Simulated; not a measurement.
# Converging the k-point mesh at a smearing width of 0.02 eV: P (Cm, 4 atoms in the cell)

```yaml
crystal:
  lattice:
    - [1.64672, -5.21380, 0.00000]
    - [1.64672, 5.21380, 0.00000]
    - [0.00000, 0.00000, 4.35810]
  atoms:
    - { symbol: P, position: [0.10170, 0.89830, 0.93087] }
    - { symbol: P, position: [0.39830, 0.60170, 0.41940] }
    - { symbol: P, position: [0.60170, 0.39830, 0.58060] }
    - { symbol: P, position: [0.89830, 0.10170, 0.08060] }
```

Method: PBE (plane waves, PAW).

Base settings: basis.ecutwfc = 420 eV; kpoints.mp_grid.grid = 8 8 6; hamiltonian.xc = pbe; hamiltonian.pseudopotentials = {kind: paw} (the program's default PAW files); scf.occupations.method = fermi_dirac; scf.occupations.width = 0.05 eV.

In this ladder: scf.occupations.width = 0.02 eV.

Only quantities that move along the ladder and can be compared are tabulated.

The count of work is k-points × plane waves × bands × iterations; it is no time. Core times come from one kind of shared machine, to one figure; runs under 30 s give none.

The starting cell has typed, rounded lattice constants, without a prior relaxation at this level. Its lattice was rescaled by up to half a per cent. One atom was moved a little off its site on purpose. The program's pressure includes its estimate of the finite-basis (Pulay) stress.

```tsv
kpoints.mp_grid.grid	free energy less the last step's (meV/atom)	pressure (GPa)	largest difference of a force vector from the last step's (eV/Å)	count of work / last	core time / last (rough)
4 4 3	28.13	3.04	0.076	0.0068	–
5 5 3	15.31	3.16	0.086	0.0082	–
5 5 4	7.25	3.21	0.051	0.013	–
7 7 5	1.79	3.00	0.032	0.029	–
8 8 6	0.78	3.02	0.009	0.045	–
9 9 7	0.20	2.98	0.016	0.054	–
11 11 8	0.15	2.99	0.004	0.092	–
14 14 10	0.01	2.99	0.004	0.18	–
17 17 12	0.00	3.00	0.002	0.32	0.3
20 20 15	0.00	2.99	0.001	0.54	0.5
25 25 18	0.00	3.00	0.000	1.0	1
```

Coarsest kpoints.mp_grid.grid that holds the free energy within 0.5 meV/atom of the last step, with all finer ones: 9 9 7, at 0.054 of the last step's count of work; the step before is off by 0.78 meV/atom.

Coarsest kpoints.mp_grid.grid that holds the pressure within 0.1 GPa of the last step, with all finer ones: 7 7 5, at 0.029 of the last step's count of work; the step before is off by 0.21 GPa.

Coarsest kpoints.mp_grid.grid that holds the forces within 0.02 eV/Å of the last step, with all finer ones: 8 8 6, at 0.045 of the last step's count of work; the step before is off by 0.032 eV/Å.

Keys are those of the program.
